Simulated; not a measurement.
Starting geometry of a relaxation of a model of amorphous Sb22Se33, as a machine-learned potential (CHGNet) left it. It is a model cell: composition and starting density were chosen by hand, and all elements were melted together.

```yaml
crystal:
  lattice:
    - [11.79196, 0.00000, 0.00000]
    - [0.00000, 11.79196, 0.00000]
    - [0.00000, 0.00000, 11.79196]
  atoms:
    - { symbol: Sb, position: [0.01682, 0.88010, 0.93343] }
    - { symbol: Sb, position: [0.02897, 0.66689, 0.23639] }
    - { symbol: Sb, position: [0.83839, 0.32022, 0.24692] }
    - { symbol: Sb, position: [0.97759, 0.99586, 0.48161] }
    - { symbol: Sb, position: [0.67916, 0.07938, 0.63399] }
    - { symbol: Sb, position: [0.98532, 0.58728, 0.91464] }
    - { symbol: Sb, position: [0.11021, 0.11756, 0.18444] }
    - { symbol: Sb, position: [0.39238, 0.13905, 0.99691] }
    - { symbol: Sb, position: [0.66395, 0.66289, 0.11926] }
    - { symbol: Sb, position: [0.35194, 0.65475, 0.54653] }
    - { symbol: Sb, position: [0.90186, 0.43822, 0.65720] }
    - { symbol: Sb, position: [0.66953, 0.02505, 0.15674] }
    - { symbol: Sb, position: [0.10603, 0.34906, 0.45846] }
    - { symbol: Sb, position: [0.96678, 0.72446, 0.60520] }
    - { symbol: Sb, position: [0.42722, 0.44374, 0.85364] }
    - { symbol: Sb, position: [0.40576, 0.16182, 0.46331] }
    - { symbol: Sb, position: [0.50655, 0.91127, 0.84801] }
    - { symbol: Sb, position: [0.10888, 0.18114, 0.79623] }
    - { symbol: Sb, position: [0.55473, 0.86161, 0.39909] }
    - { symbol: Sb, position: [0.66296, 0.67590, 0.76421] }
    - { symbol: Sb, position: [0.49031, 0.36837, 0.20200] }
    - { symbol: Sb, position: [0.57938, 0.40611, 0.55165] }
    - { symbol: Se, position: [0.85169, 0.53546, 0.11519] }
    - { symbol: Se, position: [0.63715, 0.50414, 0.30060] }
    - { symbol: Se, position: [0.65980, 0.26779, 0.09213] }
    - { symbol: Se, position: [0.37434, 0.74591, 0.34179] }
    - { symbol: Se, position: [0.42812, 0.67944, 0.78665] }
    - { symbol: Se, position: [0.15108, 0.58611, 0.06805] }
    - { symbol: Se, position: [0.59376, 0.65462, 0.54408] }
    - { symbol: Se, position: [0.88186, 0.28141, 0.49509] }
    - { symbol: Se, position: [0.65934, 0.07593, 0.85454] }
    - { symbol: Se, position: [0.48356, 0.95488, 0.62001] }
    - { symbol: Se, position: [0.81273, 0.78725, 0.93264] }
    - { symbol: Se, position: [0.12930, 0.82593, 0.48850] }
    - { symbol: Se, position: [0.35141, 0.16006, 0.24456] }
    - { symbol: Se, position: [0.98990, 0.11958, 0.99059] }
    - { symbol: Se, position: [0.48302, 0.92405, 0.09274] }
    - { symbol: Se, position: [0.12515, 0.73707, 0.79773] }
    - { symbol: Se, position: [0.37621, 0.44539, 0.45674] }
    - { symbol: Se, position: [0.17876, 0.14061, 0.52203] }
    - { symbol: Se, position: [0.88922, 0.09222, 0.26469] }
    - { symbol: Se, position: [0.06888, 0.34155, 0.21172] }
    - { symbol: Se, position: [0.74947, 0.82302, 0.25426] }
    - { symbol: Se, position: [0.13096, 0.46196, 0.64911] }
    - { symbol: Se, position: [0.95235, 0.04512, 0.70771] }
    - { symbol: Se, position: [0.67043, 0.45373, 0.78609] }
    - { symbol: Se, position: [0.92012, 0.57692, 0.44446] }
    - { symbol: Se, position: [0.46774, 0.26352, 0.68370] }
    - { symbol: Se, position: [0.27232, 0.01572, 0.85498] }
    - { symbol: Se, position: [0.62007, 0.10472, 0.39040] }
    - { symbol: Se, position: [0.09662, 0.86597, 0.16747] }
    - { symbol: Se, position: [0.94976, 0.36355, 0.86740] }
    - { symbol: Se, position: [0.79252, 0.87061, 0.55633] }
    - { symbol: Se, position: [0.26319, 0.31630, 0.95195] }
    - { symbol: Se, position: [0.45105, 0.54633, 0.05623] }
```

Level of theory: PBE-D3(BJ), scalar-relativistic without spin-orbit coupling, PAW (unnamed code default set, large-core Se) (plane waves to 420 eV). Sampling: one k-point at (1/4, 1/4, 1/4); Fermi-Dirac width 0.05 eV; no spin polarisation. The cell may change its volume, not its shape.

Bonds are counted up to Sb-Sb 3.34 Å, Sb-Se 3.20 Å, Se-Se 2.76 Å.

What does the relaxation do?

The energy falls by 128 meV/atom in 31 steps, and the largest force component goes from 1.10 to 0.025 eV/Å. The calculation finished and met its thresholds. The volume changes by -1.7 %, to 1611.5 Å³ (the energy change holds a step of up to some meV/atom where a fresh plane-wave basis is taken at the new cell). Stress components of up to 0.3 GPa stay. Mean coordination at one set of cut-offs (metal atoms count anions alone where O, N, F or Cl are present): Sb 4.55 to 4.55, Se 3.03 to 2.97. A later run seeded with moments lost them.

How do the atoms move (Å, apart from the cell's own change and a common shift)?


```tsv
atom	dx	dy	dz
Se47	1.74	0.28	-0.04
Sb2	1.74	-0.10	-0.27
Se28	0.98	1.13	-0.88
Se35	-0.70	-1.49	-0.33
Se27	-0.64	-1.50	-0.22
Sb4	-0.84	0.55	0.91
Se34	-1.09	0.68	-0.20
Se50	-0.52	-0.12	-0.99
Sb5	-1.01	0.47	-0.19
Se32	-0.69	0.33	-0.82
Se23	1.00	0.35	0.35
Sb7	-0.60	-0.26	0.88
Sb20	-0.94	-0.52	0.07
Se37	0.74	-0.69	-0.36
Se44	0.17	-0.78	0.71
Se41	-0.57	0.49	0.73
Sb9	0.91	0.25	-0.20
Se53	-0.85	0.38	0.19
Sb15	0.26	-0.80	0.36
Sb12	0.77	0.37	-0.20
Se52	-0.64	-0.58	0.09
Se45	-0.01	-0.35	0.78
Sb16	-0.62	-0.09	-0.58
Se33	0.75	-0.34	-0.17
Sb1	0.71	0.05	0.42
Sb10	-0.66	-0.14	-0.47
Se48	-0.61	0.10	-0.53
Se39	-0.29	0.10	-0.74
Se25	0.64	0.37	-0.14
Sb3	0.20	0.70	0.07
Se36	-0.13	-0.38	0.59
Se38	0.03	-0.11	-0.70
Se30	0.01	0.62	0.31
Se51	-0.56	-0.31	0.26
Sb21	0.60	0.31	-0.06
Sb6	0.66	0.08	-0.08
Se54	0.02	0.00	0.66
Sb18	-0.30	0.22	0.53
Sb8	0.07	-0.04	0.64
Sb11	0.22	0.20	0.57
Se46	0.04	-0.29	-0.53
Se26	-0.46	0.34	-0.13
Se43	0.51	0.29	0.02
Se55	0.52	-0.08	-0.22
Sb19	0.47	0.22	-0.23
Se24	0.35	0.44	0.07
Se31	-0.49	-0.04	-0.23
Sb22	-0.31	0.18	-0.36
Se49	0.28	0.02	0.41
Se40	-0.37	-0.11	-0.19
Se29	-0.38	-0.03	0.03
Se42	0.20	-0.22	0.22
Sb17	-0.24	-0.20	0.10
Sb13	0.06	0.09	0.18
Sb14	-0.12	-0.02	-0.10
```
